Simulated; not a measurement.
**What Li interstitial (started 2.16 Å from the nearest host atom), symmetric start does to ZrSe2**

The reference is a 9-atom supercell of ZrSe2 in the CdI2 type structure (space group P-3m1, No. 164; a = 3.735 Å, c = 6.031 Å; layered, stacked along the Cartesian z axis) at its relaxed geometry.

The change: one Li atom is added in an open site, starting 2.16 Å from the nearest host atom, atoms relaxed at fixed cell.

Method: plane-wave PAW DFT at the PBE-D3(BJ) level (unnamed code 420 eV), without spin-orbit coupling, earlier PAW set. Settings: 7×7×7 k-points, 0.05 eV Fermi–Dirac smearing.

```json
{
 "pressure": "2.1 GPa (base 0.0 GPa)",
 "largest_displacement_of_a_host_atom_from_its_site_in_the_perfect_cell": "0.14 Å",
 "final_site_of_the_added_atom": "4 Se at 2.27–2.35 Å (tetrahedral)"
}
```

In so small a cell the defect repeats every few ångströms: this is an ordered compound, not a dilute defect. The defect started on the symmetric site and kept its symmetry, so it may sit on a saddle. All final runs are without spin polarisation. The defect cell is not spin-polarised.
